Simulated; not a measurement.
The reference is BN in the h-BN type structure (space group P6_3/mmc, No. 194; a = 2.506 Å, c = 6.616 Å; layered, stacked along the Cartesian z axis).

Structures relaxed with PBE-D3(BJ), PAW, 420 eV (no spin-orbit coupling), earlier PAW set.

Base:

Simulated powder pattern, Cu Kα1, λ = 1.54056 Å (kinematic, ideal powder, no thermal factors, no anomalous dispersion; the 10 strongest lines at most, above 2 %, up to 2θ = 90°):

```csv
2θ (°),I/Imax (%),hkl
26.93,100,(002)
41.58,16,(100)
43.87,5.3,(101)
50.24,16,(102)
55.51,7.2,(004)
71.68,4.2,(104)
75.87,7.0,(110)
82.21,11,(112)
```

Modification: P takes the place of B on all its sites; the structure is relaxed again.

How do the reflections move or split?


Simulated powder pattern, Cu Kα1, λ = 1.54056 Å (kinematic, ideal powder, no thermal factors, no anomalous dispersion; the 10 strongest lines at most, above 2 %, up to 2θ = 90°):

```json
[
 {"2θ (°)": "27.03", "I/Imax (%)": "100", "hkl": "(002)"},
 {"2θ (°)": "32.36", "I/Imax (%)": "44", "hkl": "(100)"},
 {"2θ (°)": "35.18", "I/Imax (%)": "30", "hkl": "(101)"},
 {"2θ (°)": "42.66", "I/Imax (%)": "36", "hkl": "(102)"},
 {"2θ (°)": "53.21", "I/Imax (%)": "10", "hkl": "(103)"},
 {"2θ (°)": "55.74", "I/Imax (%)": "9.7", "hkl": "(004)"},
 {"2θ (°)": "57.72", "I/Imax (%)": "26", "hkl": "(110)"},
 {"2θ (°)": "64.86", "I/Imax (%)": "35", "hkl": "(112)"},
 {"2θ (°)": "65.94", "I/Imax (%)": "8.4", "hkl": "(104)"},
 {"2θ (°)": "84.43", "I/Imax (%)": "17", "hkl": "(114)"}
]
```

The indices refer to each structure's own conventional cell; one index is shown for lines that coincide.

Stability against distortions was not tested. As relaxed here, PN is a hypothetical phase, not in the database extracts checked. All final runs are without spin polarisation. PN's cell changed shape markedly on relaxing, but it kept the space group P6_3/mmc and the parent's flat layers with three neighbours per atom. Symmetry held the layers flat, so puckering was not tried.
